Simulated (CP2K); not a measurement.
A user runs CP2K on TiPbO3 (Pm-3m, 5 atoms in the cell) and asks whether the run is sound. The aim is a self-consistent single point with DFT LDA (Pade form), GPW, DZVP-MOLOPT-SR-GTH basis, GTH-PADE potentials (GTH_POTENTIALS).

Cell that was meant: a = 3.8813 Å, b = 3.8813 Å, c = 3.8813 Å, α = 90.00°, β = 90.00°, γ = 90.00°.

Part of the input:

```
    &END MGRID
    &SCF
      SCF_GUESS ATOMIC
      EPS_SCF 0.01
      MAX_SCF 100
      ADDED_MOS 7
      &DIAGONALIZATION
```

Output, abridged:

```
 GLOBAL| Method name                                                        CP2K
   [... lines left out ...]
                        No outer SCF

 Extrapolation method: initial_guess

 Number of electrons:                                                         34
 Number of occupied orbitals:                                                 17
 Number of molecular orbitals:                                                24

 Number of orbital functions:                                                 78
 Number of independent orbital functions:                                     78
 SCF WAVEFUNCTION OPTIMIZATION

  Step     Update method      Time    Convergence         Total energy    Change
     1 NoMix/Diag. 0.30E+00      -     1.97120207      -110.4201484039 -1.10E+02
     2 Broy./Diag. 0.30E+00      -     0.16827499      -107.3123189153  3.11E+00
     3 Broy./Diag. 0.30E+00      -     0.15676720      -109.3750335664 -2.06E+00
     4 Broy./Diag. 0.30E+00      -     0.04013643      -110.2061273633 -8.31E-01
     5 Broy./Diag. 0.30E+00      -     0.07601650      -109.8466821796  3.59E-01
     6 Broy./Diag. 0.30E+00      -     0.00929244      -110.2332155530 -3.87E-01
  *** SCF run converged in     6 steps ***

  Overlap energy of the core charge distribution:               0.00000000000043
  Self energy of the core charge distribution:               -237.24424560674603
  Core Hamiltonian energy:                                     63.55068783575344
  Hartree energy:                                              82.11084362736578
  Exchange-correlation energy:                                -18.65050140936395

  Total energy:                                              -110.23321555299033

 ENERGY| Total FORCE_EVAL ( QS ) energy [hartree]           -110.115035890386650

 FORCES| Atomic forces [hartree/bohr]
 FORCES|   Atom     x               y               z               |f|
   [... lines left out ...]
 STRESS|                        x                   y                   z
 STRESS|      x        1.01585342532E+04   1.61939202395E-05   1.61518050874E-05
 STRESS|      y        1.61939202395E-05   1.01587783704E+04   1.61534559172E-05
 STRESS|      z        1.61518050874E-05   1.61534559172E-05   1.01586872349E+04
 STRESS| 1/3 Trace                                             1.01586666195E+04
```

### Question
Is this run sound? If not, what is wrong?

### Answer
The run is not sound. The fault is a convergence threshold that is too loose. A loop that stops early leaves an energy error of second order in the density error, but errors of first order in forces and stress. To fix it, tighten the threshold. The run converged in 6 iterations without an error; against the sound input the free energy rises by 1.6 meV/atom and the pressure goes from 0.36 to 1.02 GPa.

The sound input it was made from differs as follows (other fixes are possible):
```diff
-      EPS_SCF 0.01
+      EPS_SCF 1E-6
```

With that input, the run converged in 17 iterations: free energy E − TS -2996.3907 eV; pressure 0.36 GPa (DFT LDA (Pade form), GPW, DZVP-MOLOPT-SR-GTH basis, GTH-PADE potentials (GTH_POTENTIALS)).

On the sound input: the starting cell comes from a database of computed structures (which also holds hypothetical and non-ambient phases and stackings), without a prior relaxation at this level. Its lattice was rescaled by a random factor within 2.5 % of one. Spin polarisation is off, so a magnetic state, if there is one, cannot be reached. Values carry the incompleteness of an atom-centred basis.
